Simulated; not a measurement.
TiB2, response to strain and stress

Start from TiB2 (space group P6/mmm, No. 191; a = 3.0174 Å, c = 3.1851 Å). Axes: x lies along a and z along c of the hexagonal cell.

Atoms relax in every strained cell; under biaxial strain the out-of-plane vector relaxes, under stress the whole cell.

Method: PBEsol, no spin-orbit coupling.

Candidates:
(a) strain tensor (xx, yy, zz, yz, xz, xy) = (+2.08, −2.21, −1.47, +0.24, −1.03, −0.05) %
(b) isotropic strain −1.32 %
(c) strain tensor (xx, yy, zz, yz, xz, xy) = (+2.60, −0.24, −0.92, −0.17, −0.07, −0.09) %

Before the change:

| Item | Result |
|---|---|
| Pressure | 0.0 GPa |

### Question
Order them by pressure, highest first.

### Answer
(b) isotropic strain −1.32 % (11.5 GPa), (a) strain tensor (xx, yy, zz, yz, xz, xy) = (+2.08, −2.21, −1.47, +0.24, −1.03, −0.05) % (4.6 GPa), (c) strain tensor (xx, yy, zz, yz, xz, xy) = (+2.60, −0.24, −0.92, −0.17, −0.07, −0.09) % (-4.2 GPa)

For a metal this mesh is rough: anisotropic stresses are uncertain by several tenths of a GPa, and small strain energies follow. Each relaxation kept the symmetry of its starting cell; stability was not tested. No spin polarisation for TiB2.
